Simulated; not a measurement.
**theta Al2O3 (0 0 1) on beta Ga2O3 (0 0 1) (film strained to the substrate, faces as cut)**

A periodic stack without vacuum, theta Al2O3 (0 0 1) on beta Ga2O3 (0 0 1) (film strained to the substrate, faces as cut): substrate slab Ga10O16, film Al8O12, surface cells [[0, -1], [1, 0]] and [[0, -1], [1, 0]], film strained by +4.4 and +4.8 %, faces GaO/GaO and O/O as cut (the substrate slab has one O more than Ga2O3 allows, which leaves holes in the O 2p states, so this stack is metallic in the run, unlike the two bulk oxides).

The start was prepared with a machine-learned potential, and the result is one local minimum, with the in-plane cell held and forces under 0.04 eV/Å; the film can end far from its bulk form.

Method: PBE (plane waves to 420 eV, PAW). Spin–orbit coupling is left out; the runs are not spin-polarised; PBE gaps are too small against experiment. Its k-point mesh 8×4×1, Fermi–Dirac width 0.05 eV.

```
Property                                                                                   Value
-------------------------------------------------------------------------------  ---------------
interface area                                                                           19.2 Å²
period                                                                                   26.84 Å
gaps between the outermost planes at the two interfaces                          1.10 and 1.10 Å
Ga–O contacts across the interfaces within 1.22 times the sum of covalent radii   2, mean 2.09 Å
Al–O contacts across the interfaces within 1.22 times the sum of covalent radii   2, mean 1.78 Å
```

```xyz
46
Lattice="3.0816 -0.0032 0.1077 1.5401 6.2246 0.2990 0.5642 0.5576 26.9207" Properties=species:S:1:pos:R:3 pbc="T T T"
Ga     2.0898     6.3110     1.3578
Ga     2.0095     2.0376     3.4507
Ga     1.8876     3.3359     6.8967
Ga     1.8053     0.4211     9.1430
Ga     3.5282     4.9756     4.2465
Ga     0.3697     0.4140     6.1020
Ga     1.6839     1.7193    12.5890
Ga     3.1441     3.6706    14.9809
Ga     3.3233     3.3430     9.9376
Ga     1.7054     5.0061    12.0922
O      2.0267     5.3500     3.0886
O      2.0666     1.1873     1.8182
O      3.5421     3.0426     3.7687
O      3.6535     5.2443     0.7234
O      1.8242     3.7311     8.7097
O      3.4089     6.2505     7.6290
O      1.9344     4.7402     5.6392
O      1.9598     0.6535     4.7798
O      3.3350     1.4042     9.5426
O      3.4395     2.3496     6.6048
O      1.6271     2.5696    14.2215
O      3.2070     4.6316    13.2501
O      1.7334     3.1035    11.2599
O      3.2987     5.2414    10.6995
O      0.0402    -1.4875    15.3164
O      3.2329     0.7111    12.3787
Al     2.9409     6.6235    20.4759
Al     1.5266     5.5437    17.2032
Al     1.5096     2.2143    17.5320
Al     1.4156     3.7776    19.9522
Al     4.2715     4.9954    26.0564
Al     2.8584     3.9156    22.7836
Al     4.3835     6.7615    23.3073
Al     2.7486     2.1001    25.4285
O      0.0010     2.4441    16.5676
O      2.9218     3.6713    20.9855
O      1.4316     1.9573    19.3550
O      1.4939     4.0486    18.1835
O      3.0589     6.4665    17.5261
O      4.4916     5.7663    20.2233
O      1.3372     0.6431    21.9750
O      4.2571     1.8703    26.3929
O      4.3041     6.4905    25.0760
O      2.8276     2.3571    23.6054
O      4.3893     4.7696    23.1439
O      2.7393     4.0725    25.7334
```
